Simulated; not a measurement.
Start from ZrO2 in the fluorite structure (space group Fm-3m, No. 225).

ZrO₂ is taken in the cubic space group Fm-3m (No. 225), the fluorite structure, Pearson symbol cF12. Cell: a = 5.0893 Å, b = 5.0893 Å, c = 5.0893 Å, α = 90.00°, β = 90.00°, γ = 90.00°. Zr on 4a is surrounded by 8 O at 2.204 Å (cubic). O on 8c is surrounded by 4 Zr at 2.204 Å (tetrahedral). (Neighbours: up to the widest gap in distance over summed covalent radii, below 1.35, at either atom; cation-cation and far metal-metal contacts left out.)
(The calculation used a cell of 3 atoms; values per cell refer to that cell.)

The other end (x = 1) is HfO2 in the fluorite structure (space group Fm-3m, No. 225): 10.79 Å³/atom, gap 4.30 eV; this end may not be an ambient phase.

Method: r2SCAN (PAW, without spin-orbit coupling).

Hf replaces a fraction x of Zr; each row is one arrangement (x, atoms in the cell, starting space group or random), fully relaxed.

One change was made to it. Results:

```json
[
 {"quantity": "band gap", "base": "3.89 eV", "after": "3.93 eV"},
 {"quantity": "mean first-shell distances", "base": "–", "after": "Zr–O 2.200 Å (end compound 2.204 Å), Hf–O 2.192 Å (end compound 2.190 Å)"},
 {"quantity": "gap character (in this cell's own zone, which can be folded)", "base": "–", "after": "direct at Γ"}
]
```

**Question.** What was done to the base?
A. x(Hf) = 0.667, 9 atoms, P-3m1
B. x(Hf) = 0.25, 12 atoms, Pmmm
C. x(Hf) = 0.75, 12 atoms, Pm-3m

**Answer.** C, x(Hf) = 0.75, 12 atoms, Pm-3m. For comparison, the band gap in the other runs: x(Hf) = 0.667, 9 atoms, P-3m1 gives 4.05 eV; x(Hf) = 0.25, 12 atoms, Pmmm gives 3.88 eV.

These are small ordered cells, not random alloys; other orderings at the same x differ. Spin-orbit coupling, missing from the scalar runs, can matter with Hf. Stability against distortions was not tested. This is not the structure that ZrO2 has at room temperature and ambient pressure. This is not the structure that HfO2 has at room temperature and ambient pressure. k-point labels follow each cell's own Brillouin zone.
